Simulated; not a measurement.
Functionals compared on O on monolayer 1H WS2, one in a 3x3 cell, started at the site 'top S', in the program (plane waves, PAW). The structure was relaxed with PBE; the other rows are single points on it, each with its references at the same level. Cutoff 420 eV (500 eV for r2SCAN). The points keep PBE's geometry, so relaxation under RPBE and r2SCAN themselves is left out.

Set-up: 28 atoms; mesh 2x2x1; 0.01 eV smearing; dipole correction on; 1 atoms held, the rest relaxed; held to the part of the start's symmetry that mesh and held atoms allow; spin-polarised, no spin-orbit, no U, no dispersion correction. The starting moment vanished. At the end it is bonded to S. In PBE it is, or lies within 0.03 eV of, the lowest of the starts that converged. These notes are the PBE run's. r2SCAN: The program's check for a lower electronic state was not made. Adsorption energies are against ½ O2(g). A negative adsorption energy means that the adsorbate is more stable on the surface than in its reference.

```
functional  adsorption energy (eV)  magnetic moment of the cell (μB)  rough cost of the single point
----------  ----------------------  --------------------------------  ------------------------------
PBE                          -0.33                              0.00                               –
RPBE                             ?                              0.00     very roughly 7 core-minutes
r2SCAN                       -0.35                              0.00  around 14 core-minutes (rough)
```

Complete the blanks.


- RPBE, adsorption energy (eV): -0.14

The program is a first-principles code.
